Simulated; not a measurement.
# Pressure series in PbS

The parent structure is PbS in the rock salt structure (space group Fm-3m, No. 225; a = 6.009 Å).

Cell and atoms are relaxed at each pressure.

The values are results of PBE, PAW, 420 eV (no spin-orbit coupling), not measurements.

| change | electron mass | width of the top valence band | band gap | shortest interatomic distance |
|---|---|---|---|---|
| base | 0.16 mₑ (at L) | 3.16 eV | 0.49 eV | 3.005 Å |
| pressure −2 GPa | 0.19 mₑ along k, 0.16 mₑ across (at L) | 2.87 eV | 0.62 eV | 3.046 Å |
| pressure −1 GPa | 0.17 mₑ along k, 0.16 mₑ across (at L) | 3.02 eV | 0.56 eV | 3.025 Å |
| pressure 0.3 GPa | – | 3.20 eV | 0.47 eV | 2.999 Å |
| pressure 0.7 GPa | 0.14 mₑ along k, 0.16 mₑ across | 3.25 eV | 0.45 eV | 2.992 Å |
| pressure 1.5 GPa | 0.13 mₑ along k, 0.16 mₑ across | 3.36 eV | 0.40 eV | 2.978 Å |
| pressure 3 GPa | 0.11 mₑ along k, 0.16 mₑ across | ? | ? | ? |
| pressure 5 GPa | 0.070 mₑ along k, 0.15 mₑ across | 3.78 eV | 0.20 eV | 2.926 Å |

Task: Some entries are withheld; estimate them.

Result: 
- pressure 3 GPa, width of the top valence band: 3.54 eV
- pressure 3 GPa, band gap: 0.31 eV
- pressure 3 GPa, shortest interatomic distance: 2.954 Å

With Pb present, leaving out spin-orbit coupling can change the band edges. Load acts through the strain it causes; cell and atoms are relaxed under it. Masses are band curvatures over ±0.01 Å⁻¹ around the edge. Along k means along the line from Γ to the band edge. Whether these cells are dynamically stable was not tested. No other phases were tried under pressure. The base started in Pnma and relaxed to Fm-3m at this level. The zero or small gap of PbS under pressure 5 GPa can change with the level of theory.
